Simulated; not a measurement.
One structure in several materials: (110) film, 6 layers, bare, biaxial strain -3.0 %. Model cells with vacuum, each cut from its own PBE crystal and relaxed in the symmetry of the start; in-plane lattice held, smallest surface cell. Spin was allowed only where a name says so.

Candidates: LiH (rock salt); KCl (rock salt); KBr (rock salt); LiCl (rock salt). Spin-orbit coupling is left out.

Q: Rank these by gap (lowest first), as the program with PBE gives it.

A: LiH (rock salt) (3.1 eV), KBr (rock salt) (3.8 eV), KCl (rock salt) (4.4 eV), LiCl (rock salt) (5.1 eV)
